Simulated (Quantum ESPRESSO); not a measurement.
Output of a Quantum ESPRESSO run (abridged):

```
     Message from routine setup:
     using ibrav=0 with symmetry is DISCOURAGED, use correct ibrav instead
     G-vector sticks info
     --------------------
     sticks:   dense  smooth     PW     G-vecs:    dense   smooth      PW
     Sum        1245    1245    373                33131    33131    5377

     bravais-lattice index     =            0
     lattice parameter (alat)  =       6.7963  a.u.
     unit-cell volume          =     313.9198 (a.u.)^3
     number of atoms/cell      =            2
     number of atomic types    =            2
     number of electrons       =        21.00
     number of Kohn-Sham states=           15
     kinetic-energy cutoff     =      85.0000  Ry
     charge density cutoff     =     340.0000  Ry
     scf convergence threshold =      1.0E-10
     mixing beta               =       0.7000
     number of iterations used =            8  plain     mixing
     Exchange-correlation= SLA  PW   NOGX NOGC
                           (   1   4   0   0   0   0   0)

     crystal axes: (cart. coord. in units of alat)
               a(1) = (   1.000000   0.000000   0.000000 )
               a(2) = (   0.000000   1.000000   0.000000 )
               a(3) = (   0.000000   0.000000   1.000000 )

     reciprocal axes: (cart. coord. in units 2 pi/alat)
               b(1) = (  1.000000  0.000000  0.000000 )
               b(2) = (  0.000000  1.000000  0.000000 )
               b(3) = (  0.000000  0.000000  1.000000 )

     ./Mg.upf
     Pseudo is Norm-conserving, Zval = 10.0
     Using radial grid of 1510 points,  4 beta functions with:

     ./Sc.upf
     Pseudo is Norm-conserving + core correction, Zval = 11.0
     Using radial grid of 1622 points,  6 beta functions with:

     atomic species   valence    mass     pseudopotential
     Mg               10.00    24.30500     Mg( 1.00)
     Sc               11.00    44.95590     Sc( 1.00)

     48 Sym. Ops., with inversion, found

   Cartesian axes

     site n.     atom                  positions (alat units)
         1        Mg     tau(   1) = (   0.0000000   0.0000000   0.0000000  )
         2        Sc     tau(   2) = (   0.5000000   0.5000000   0.5000000  )

     number of k points=    20  Marzari-Vanderbilt smearing, width (Ry)=  0.0147
                       cart. coord. in units 2pi/alat
        k(    1) = (   0.0000000   0.0000000   0.0000000), wk =   0.0092593
        k(    2) = (   0.0000000   0.0000000   0.1666667), wk =   0.0555556
        k(    3) = (   0.0000000   0.0000000   0.3333333), wk =   0.0555556
   [... 17 lines left out ...]

     Dense  grid:    33131 G-vectors     FFT dimensions: (  40,  40,  40)

     Initial potential from superposition of free atoms

     starting charge      20.9970, renormalised to      21.0000

     Self-consistent Calculation

     iteration #  1     ecut=    85.00 Ry     beta= 0.70
     Davidson diagonalization with overlap
     ethr =  1.00E-02,  avg # of iterations =  3.7

     Threshold (ethr) on eigenvalues was too large:
     Diagonalizing with lowered threshold

     Davidson diagonalization with overlap
     ethr =  4.13E-05,  avg # of iterations =  4.3

     total energy              =    -215.28552435 Ry
     estimated scf accuracy    <       0.01312857 Ry

     iteration #  2     ecut=    85.00 Ry     beta= 0.70
     Davidson diagonalization with overlap
     ethr =  6.25E-05,  avg # of iterations =  3.3

     total energy              =    -215.28605806 Ry
     estimated scf accuracy    <       0.00890501 Ry

     iteration #  3     ecut=    85.00 Ry     beta= 0.70
     Davidson diagonalization with overlap
     ethr =  4.24E-05,  avg # of iterations =  3.2

     total energy              =    -215.28859560 Ry
     estimated scf accuracy    <       0.00103920 Ry

   [... 3 blocks of this kind left out ...]

     iteration #  7     ecut=    85.00 Ry     beta= 0.70
     Davidson diagonalization with overlap
     ethr =  1.50E-10,  avg # of iterations =  3.9

     total energy              =    -215.28871526 Ry
     estimated scf accuracy    <       0.00000002 Ry

     iteration #  8     ecut=    85.00 Ry     beta= 0.70
     Davidson diagonalization with overlap
     ethr =  9.37E-11,  avg # of iterations =  2.8

     End of self-consistent calculation

          k = 0.0000 0.0000 0.0000 (  4139 PWs)   bands (ev):

   -67.0546 -42.0201 -34.5018 -34.5018 -34.5018 -20.8746 -20.8746 -20.8746
     1.3796   7.1651   7.1651   9.6110   9.6110   9.6110  12.4683

          k = 0.0000 0.0000 0.1667 (  4132 PWs)   bands (ev):

   -67.0545 -42.0186 -34.5028 -34.5017 -34.5017 -20.8962 -20.8728 -20.8728
     1.7306   7.0111   7.2937   9.2495   9.2495   9.6428  11.2060

   [... 18 blocks of this kind left out ...]

     the Fermi energy is     7.2789 ev

!    total energy              =    -215.28871526 Ry
     estimated scf accuracy    <          4.0E-11 Ry
     smearing contrib. (-TS)   =       0.00001797 Ry
     internal energy E=F+TS    =    -215.28873324 Ry

     The total energy is F=E-TS. E is the sum of the following terms:
     one-electron contribution =    -129.49965887 Ry
     hartree contribution      =      63.78364905 Ry
     xc contribution           =     -31.35133771 Ry
     ewald contribution        =    -118.22138571 Ry

     convergence has been achieved in   8 iterations

     Forces acting on atoms (cartesian axes, Ry/au):

     atom    1 type  1   force =     0.00000000    0.00000000    0.00000000
     atom    2 type  2   force =     0.00000000    0.00000000    0.00000000

     Total force =     0.000000     Total SCF correction =     0.000000

          total   stress  (Ry/bohr**3)                   (kbar)     P=      -33.84
  -0.00023007   0.00000000   0.00000000          -33.84        0.00        0.00
   0.00000000  -0.00023007   0.00000000            0.00      -33.84        0.00
   0.00000000   0.00000000  -0.00023007            0.00        0.00      -33.84

   JOB DONE.
```

### Question
What input produced this log?

### Answer
Other spellings and defaults could give the same log, and not every line can be read from it. The input that was run (DFT, LDA (PW92), plane waves, PseudoDojo standard norm-conserving (LDA) pseudopotentials):

```fortran
&CONTROL
    calculation = 'scf',
    prefix = 'run',
    outdir = './tmp',
    pseudo_dir = './',
    tprnfor = .true.,
    tstress = .true.,
/
&SYSTEM
    ibrav = 0,
    nat = 2,
    ntyp = 2,
    ecutwfc = 85,
    occupations = 'smearing',
    smearing = 'cold',
    degauss = 0.0147,
/
&ELECTRONS
    conv_thr = 1e-10,
/
ATOMIC_SPECIES
Mg    24.3050  Mg.upf
Sc    44.9559  Sc.upf
CELL_PARAMETERS {angstrom}
   3.5964500000     0.0000000000     0.0000000000
   0.0000000000     3.5964500000     0.0000000000
   0.0000000000     0.0000000000     3.5964500000
ATOMIC_POSITIONS {angstrom}
Mg    0.0000000000    0.0000000000    0.0000000000
Sc    1.7982250000    1.7982250000    1.7982250000
K_POINTS {automatic}
6 6 6  0 0 0
```

The starting cell comes from a database of computed structures (which also holds hypothetical and non-ambient phases and stackings), without a prior relaxation at this level. With a pressure of about -3 GPa the cell is away from its equilibrium volume at this level.
